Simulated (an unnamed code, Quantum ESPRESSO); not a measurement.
## Code comparison for FeClO (Pmmn, 6 atoms in the cell)

Self-consistent single point, at a second geometry (lattice scaled by 0.98). First geometry:

```
CELL_PARAMETERS angstrom
      3.24085     0.00000     0.00000
      0.00000     3.80578     0.00000
      0.00000     0.00000     8.08806
ATOMIC_POSITIONS crystal
  Fe 0.50000 0.00000 0.10925
  Fe 0.00000 0.50000 0.89075
  Cl 0.00000 0.00000 0.31957
  Cl 0.50000 0.50000 0.68043
  O  0.00000 0.00000 0.95296
  O  0.50000 0.50000 0.04704
```
Moments meant for the start (each program seeds them in its own way; μB, in the order of the atoms Fe Fe Cl Cl O O): 4.0 4.0 0.0 0.0 0.0 0.0.

Shared settings, as the unnamed code writes them: kpoints.mp_grid.grid = 4 3 2; scf.occupations.method = fermi_dirac; scf.occupations.width = 0.02 eV. Potentials and cutoffs stand in the table.

```
code                                                                              model  ΔF from the first geometry (meV/atom)  pressure (GPa)  largest force (eV/Å)  size of the net moment (μB/atom)   cutoff
----------------  ---------------------------------------------------------------------  -------------------------------------  --------------  --------------------  --------------------------------  -------
Quantum ESPRESSO  PBEsol, PseudoDojo standard norm-conserving (PBESOL) pseudopotentials                                   17.0            3.65                 0.976                              1.30    90 Ry
unnamed                                                 PBEsol, PAW files made with PBE                                   -1.0            0.73                 0.800                              1.14  default
```

Both programs ran a ferromagnetic state, whereas real FeOCl orders antiferromagnetically at low temperature. From the first geometry to this one the net moment falls from 9.08 to 7.81 μB per cell in Quantum ESPRESSO and from 8.67 to 6.84 μB per cell in the unnamed code, so ΔF holds a change of the magnetic state as well as the compression.

Size of the force on each atom (eV/Å): Sizes of forces hide their directions.

| code | Fe1 | Fe2 | Cl3 | Cl4 | O5 | O6 |
|---|---|---|---|---|---|---|
| Quantum ESPRESSO | 0.296 | 0.296 | 0.251 | 0.251 | 0.976 | 0.976 |
| unnamed code | 0.078 | 0.078 | 0.067 | 0.067 | 0.800 | 0.800 |

The net moments differ, which can mean other magnetic states; other values may part for that reason too.

On the unnamed code's run: the magnetic order is the one reached from the typed start; others were not searched systematically. The program warned that, by what it read of turns of the moments, another magnetic order lies lower.

The spread over the programs that give each value: ΔF from the first geometry within 18.0 meV/atom; pressure within 2.92 GPa; largest force within 0.176 eV/Å; size of the net moment within 0.16 μB/atom.

The unnamed code's pressure is given at a fixed set of plane waves, as the other plane-wave codes print theirs; with its correction for the finite basis it is 0.97 GPa (the shift of 0.24 GPa shows how far the cutoff is from converged).

The shared mesh is coarse (it stands for a supercell whose shortest vector is 11 Å), so the values are not converged in it.

The starting cell comes from a database of computed structures (which also holds hypothetical and non-ambient phases and stackings), without a prior relaxation at this level. Its lattice was rescaled by a random factor within 2.5 % of one. For this run, on top of that: lattice scaled by 0.98.

Keys are those of the unnamed code.
